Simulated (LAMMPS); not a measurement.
Consider a symmetric tilt boundary about [1-10] in Ta (bcc), boundary plane (445) of one grain on (-4-45) of the other (0 K).

Method: classical force field (static), pair style eam/alloy, file CuTa.eam.alloy (LAMMPS).

| Property | Result |
|---|---|
| boundary energy (lowest found) | 1.39 J/m² |
| excess volume | 0.03 Å |
| Σ | 57 |
| rotation about the axis | 97.05 ° |
| disorientation (full cubic symmetry) | 61.15 ° |
| largest excess energy of an atom | 0.69 eV |
| lattice constant at 0 K | 3.303 Å |
| cost | around 100 core-seconds (rough) |

Potential: file CuTa.eam.alloy of the LAMMPS distribution; its header cites X. W. Zhou, R. A. Johnson,  H. N. G. Wadley, Phys. Rev. B, 69, 144113 (2004).
